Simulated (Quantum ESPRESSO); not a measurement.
**Refining one setting for TeS4O14 (P1, 38 atoms in the cell)**

```
CELL_PARAMETERS angstrom
      6.91236     0.00000     0.00000
      1.49879     6.74805     0.00000
      2.02144     1.66545    11.87520
ATOMIC_POSITIONS crystal
  Te 0.06471 0.94575 0.75067
  Te 0.93977 0.05485 0.25019
  S  0.46812 0.92193 0.85609
  S  0.92828 0.45588 0.35285
  S  0.19831 0.68842 0.99886
  S  0.30992 0.80500 0.50605
  S  0.69900 0.18702 0.50248
  S  0.80156 0.30633 0.00393
  S  0.21840 0.49129 0.68368
  S  0.53177 0.07470 0.15051
  O  0.67735 0.88105 0.81614
  O  0.88330 0.66648 0.31491
  O  0.35806 0.91853 0.75123
  O  0.42743 0.71914 0.93344
  O  0.62154 0.90067 0.09869
  O  0.82477 0.23781 0.89686
  O  0.51138 0.76879 0.52827
  O  0.90824 0.34915 0.25036
  O  0.16576 0.95099 0.57868
  O  0.73234 0.41552 0.43779
  O  0.06181 0.84193 0.92486
  O  0.26238 0.84774 0.39312
  O  0.79713 0.50965 0.01209
  O  0.77264 0.15862 0.60871
  O  0.41165 0.46014 0.71732
  O  0.20275 0.48545 0.98910
  O  0.93979 0.15409 0.07941
  O  0.06714 0.65680 0.74694
  O  0.21913 0.59428 0.55411
  O  0.84124 0.04935 0.42472
  O  0.17710 0.75156 0.10761
  O  0.49215 0.19796 0.49858
  O  0.37387 0.09225 0.91038
  O  0.64452 0.08080 0.25374
  O  0.57414 0.27497 0.07040
  O  0.11458 0.32999 0.69078
  O  0.10568 0.36116 0.40044
  O  0.32245 0.12173 0.19011
```

Method: PBEsol, GBRV 1.5 ultrasoft (PBESOL) pseudopotentials (plane waves; Quantum ESPRESSO).

The starting cell comes from a database of computed structures (which also holds hypothetical and non-ambient phases and stackings), without a prior relaxation at this level. Its lattice was rescaled by a random factor within 2.5 % of one. Spin-orbit coupling is off. Another mesh or the band path of this cell gives a smaller gap, so this value is not converged in the mesh.

Held fixed: occupations = fixed; potentials = {Te: te_pbesol_v1.uspp.F.UPF, S: s_pbesol_v1.4.uspp.F.UPF, O: o_pbesol_v1.2.uspp.F.UPF}; K_POINTS = automatic 2 2 2 1 1 1; nbnd = 118; conv_thr = 1e-08 Ry; mixing_beta = 0.4. Moved along with it: ecutrho.

ΔF is the free energy per atom less that of the last row (60 Ry).

The series runs over ecutwfc = 16 Ry; 20 Ry; 24 Ry; 28 Ry; 32 Ry; 36 Ry; 40 Ry; 46 Ry; 52 Ry; 60 Ry.

Q: From which setting on does the energy stay within 10 meV/atom of the last one?

A: From ecutwfc = 40 Ry on; the one before it is off by 13 meV/atom.

Q: From which setting on does the pressure stay within 0.5 GPa of the last one?

A: From ecutwfc = 40 Ry on; the one before it is off by 0.69 GPa. The value it settles on is 0.2 GPa at this level of theory and with the other settings as held.

```json
[
 {"ecutwfc": "16 Ry", "ΔF (meV/atom)": "6765.8", "pressure (GPa)": "-184.01", "largest force (eV/Å)": "2.812", "gap on the mesh (eV)": "3.214", "plane waves": "4053", "iterations": "13"},
 {"ecutwfc": "20 Ry", "ΔF (meV/atom)": "2310.8", "pressure (GPa)": "-89.00", "largest force (eV/Å)": "1.901", "gap on the mesh (eV)": "3.380", "plane waves": "5663", "iterations": "14"},
 {"ecutwfc": "24 Ry", "ΔF (meV/atom)": "716.4", "pressure (GPa)": "-37.12", "largest force (eV/Å)": "1.039", "gap on the mesh (eV)": "3.391", "plane waves": "7424", "iterations": "13"},
 {"ecutwfc": "28 Ry", "ΔF (meV/atom)": "202.8", "pressure (GPa)": "-13.61", "largest force (eV/Å)": "0.979", "gap on the mesh (eV)": "3.413", "plane waves": "9365", "iterations": "14"},
 {"ecutwfc": "32 Ry", "ΔF (meV/atom)": "49.2", "pressure (GPa)": "-3.88", "largest force (eV/Å)": "0.896", "gap on the mesh (eV)": "3.415", "plane waves": "11428", "iterations": "14"},
 {"ecutwfc": "36 Ry", "ΔF (meV/atom)": "12.9", "pressure (GPa)": "-0.48", "largest force (eV/Å)": "0.894", "gap on the mesh (eV)": "3.417", "plane waves": "13644", "iterations": "15"},
 {"ecutwfc": "40 Ry", "ΔF (meV/atom)": "8.2", "pressure (GPa)": "0.28", "largest force (eV/Å)": "0.894", "gap on the mesh (eV)": "3.417", "plane waves": "15987", "iterations": "14"},
 {"ecutwfc": "46 Ry", "ΔF (meV/atom)": "6.6", "pressure (GPa)": "0.15", "largest force (eV/Å)": "0.894", "gap on the mesh (eV)": "3.417", "plane waves": "19717", "iterations": "13"},
 {"ecutwfc": "52 Ry", "ΔF (meV/atom)": "3.0", "pressure (GPa)": "0.09", "largest force (eV/Å)": "0.890", "gap on the mesh (eV)": "3.417", "plane waves": "23695", "iterations": "13"},
 {"ecutwfc": "60 Ry", "ΔF (meV/atom)": "0.00", "pressure (GPa)": "0.21", "largest force (eV/Å)": "0.890", "gap on the mesh (eV)": "3.417", "plane waves": "29346", "iterations": "13"}
]
```

Gaps are taken between levels on the mesh.
